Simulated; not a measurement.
MoTe2 on MoTe2 on MoTe2 on MoTe2 (MoTe2 trigonal-prismatic (1H); facing Te atop Te, which symmetry holds and which is mostly a maximum against sliding), space group P-6m2.

The geometry comes from a PBE+D3(BJ) relaxation.

```xyz
12
Lattice="3.5036 0.0000 0.0000 -1.7518 3.0342 0.0000 0.0000 0.0000 41.7800" Properties=species:S:1:pos:R:3 pbc="T T T"
Te     1.7518     1.0114     7.6392
Mo     0.0000     2.0228     9.4555
Te     1.7518     1.0114    11.2723
Te     1.7518     1.0114    15.2656
Mo     0.0000     2.0228    17.0816
Te     1.7518     1.0114    18.8975
Te     1.7518     1.0114    22.8830
Mo     0.0000     2.0228    24.6988
Te     1.7518     1.0114    26.5146
Te     1.7518     1.0114    30.5075
Mo     0.0000     2.0228    32.3242
Te     1.7518     1.0114    34.1404
```

The numbers are results of PBE+D3(BJ) with spin-orbit coupling (plane waves to 420 eV, PAW), not measurements. The runs are not spin-polarised. Its k-point mesh 9×9×1, Fermi–Dirac width 0.01 eV. A dipole correction is on.

Problem. List the levels next to the gap at Γ of this cell's zone (1×1 in every layer, so nothing is folded), from the top of the valence band (the table ends after a fixed count of bands, which can cut a degenerate set).

Solution. 
```csv
band,E − E_v (eV)
v8,-0.855
v7,-0.855
v6,-0.616
v5,-0.616
v4,-0.427
v3,-0.427
v2,-0.319
v1,-0.319
c1,2.638
c2,2.638
c3,2.666
c4,2.666
c5,2.699
c6,2.699
c7,2.725
c8,2.725
```
